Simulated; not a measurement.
Carrier doping in ZrO2

Take ZrO₂ in the fluorite structure (space group Fm-3m, No. 225) as the base.

```cif
data_O2Zr
_chemical_formula_sum 'Zr1 O2'
_space_group_name_H-M_alt 'P 1'
_space_group_IT_number 1
_cell_length_a 3.61747
_cell_length_b 3.61747
_cell_length_c 3.61747
_cell_angle_alpha 60.000
_cell_angle_beta 60.000
_cell_angle_gamma 60.000
loop_
_space_group_symop_operation_xyz
  'x, y, z'
loop_
_atom_site_label
_atom_site_type_symbol
_atom_site_fract_x
_atom_site_fract_y
_atom_site_fract_z
_atom_site_occupancy
Zr1 Zr 0.00000 0.00000 0.00000 1
O1 O 0.25000 0.25000 0.25000 1
O2 O 0.75000 0.75000 0.75000 1
```

Carriers are added at fixed cell with a uniform background; the Fermi–Dirac width is that of 300 K.

Computed with PBE, PAW, 420 eV (spin-orbit coupling left out), earlier PAW set.

Notes on the quantities. Fermi level from band edge: Fermi level relative to the doped band's edge (positive inside the band; to 0.05 eV).

| change | gap between the host's bands | Fermi level from band edge |
|---|---|---|
| undoped | 3.32 eV | – |
| electrons 3.0×10^21 cm⁻³ | 3.39 eV | +0.35 eV |
| electrons 5.0×10^21 cm⁻³ | 3.42 eV | +0.40 eV |
| electrons 7.0×10^21 cm⁻³ | 3.46 eV | +0.45 eV |
| electrons 2.0×10^22 cm⁻³ | 3.66 eV | +0.50 eV |
| holes 3.0×10^21 cm⁻³ | 3.43 eV | +0.25 eV |
| holes 5.0×10^21 cm⁻³ | 3.51 eV | +0.30 eV |
| holes 7.0×10^21 cm⁻³ | 3.58 eV | +0.40 eV |
| holes 2.0×10^22 cm⁻³ | 4.05 eV | +0.55 eV |

Carriers are added with a uniform compensating background; total energy and stress of such cells depend on the potential's zero and are not compared; many-body gap narrowing is missing at this level. Whether these cells are dynamically stable was not tested. This is not the structure that ZrO2 has at room temperature and ambient pressure.
